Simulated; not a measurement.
## BiOF (P4/nmm, No. 129): smallest direct gap on the k points sampled by level of theory

No measured value is used here.

```
level (code)          value (eV)
--------------------  ----------
LDA                3.04
PBE+SOC            2.81
r²SCAN+SOC         3.26
G0W0@PBEsol        4.72
```

Computed values are for a static lattice. Levels without +SOC have no spin–orbit coupling; where heavier elements are present it shifts gaps, mostly down, and can invert bands.  G0W0@PBEsol: filled d or f shells below the valence bands can shift G0W0 gaps through exchange with them, which wasn't tested here. Values are at the measured cell. Cutoffs differ between the levels. The program's density-functional and Hartree–Fock values are scalar-relativistic unless marked +SOC, with PAW data made under PBE.

The program is a first-principles code.
